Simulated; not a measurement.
The slab is beta-cristobalite SiO2(111) with single silanols, 2x2 cell, lowest Si atoms H-capped and held; cell 10.3 x 10.3 Å at 60°; in-plane lattice constant set by hand; about 7 Å thick over the host's atoms, 24 atoms held. Calculation: PBE-D3(BJ) (plane waves to 420 eV, PAW). Sampling: 1x1x1 k points. The slab states were run without spin polarisation. Slab thickness, cell and mesh are as stated and are not converged limits. Barriers come from a climbing-image nudged elastic band between relaxed ends, or a saddle search from its top (force threshold 0.05 eV/Å), without zero-point or thermal terms. A partial Hessian shows a single imaginary mode at the top, within the atoms moved. The ends were relaxed from one prepared geometry each.

The reaction: TMG exchanges a ligand with a surface O-H group and alkane forms. Bonds to break: O(50)-H(51), Ga(a0)-C(a5). Bonds to form or keep: O(50)-Ga(a0), H(51)-C(a5).

Relaxed start, atoms near the reaction:

| atom | x (Å) | y (Å) | z (Å) |
|---|---|---|---|
| Si(5) | 4.852 | 6.010 | 6.600 |
| Si(9) | 7.753 | 1.539 | 6.631 |
| Si(12) | 7.437 | 4.544 | 7.641 |
| Si(13) | 10.032 | 6.025 | 6.626 |
| O(28) | 11.132 | 5.186 | 7.474 |
| O(29) | 5.948 | 5.153 | 7.452 |
| O(34) | 6.643 | 0.750 | 7.516 |
| O(36) | 7.628 | 3.158 | 6.821 |
| O(41) | 8.563 | 5.630 | 7.222 |
| H(49) | 9.964 | 0.221 | 9.798 |
| O(50) | 7.561 | 4.278 | 9.283 |
| H(51) | 6.698 | 4.289 | 9.730 |
| H(53) | 12.370 | 4.677 | 9.870 |
| Ga(a0) | 8.928 | 4.035 | 11.126 |
| C(a1) | 9.622 | 2.242 | 10.616 |
| H(a2) | 10.342 | 2.334 | 9.792 |
| H(a3) | 10.124 | 1.770 | 11.474 |
| H(a4) | 8.764 | 1.625 | 10.314 |
| C(a5) | 7.335 | 4.137 | 12.307 |
| H(a6) | 6.615 | 3.331 | 12.106 |
| H(a7) | 7.648 | 4.032 | 13.356 |
| H(a8) | 6.819 | 5.104 | 12.223 |
| C(a9) | 10.139 | 5.598 | 10.943 |
| H(a10) | 11.064 | 5.420 | 11.515 |
| H(a11) | 10.412 | 5.769 | 9.894 |
| H(a12) | 9.701 | 6.524 | 11.340 |

**Question.** What does the calculation give for this step?

**Answer.** Barrier 0.68 eV forward and 1.45 eV back, reaction energy -0.77 eV.

**Question.** How long are the bonds that change, at the top of the path?

**Answer.** 
```tsv
pair	start (Å)	top (Å)	end (Å)
O(50)-H(51)	0.97	1.19	2.65
O(50)-Ga(a0)	2.31	2.06	1.83
H(51)-C(a5)	2.66	1.46	1.10
Ga(a0)-C(a5)	1.99	2.20	3.35
```

Here TMG is trimethylgallium. The cristobalite slab is an idealised model of a hydroxylated silica surface, not a relaxed bulk phase.
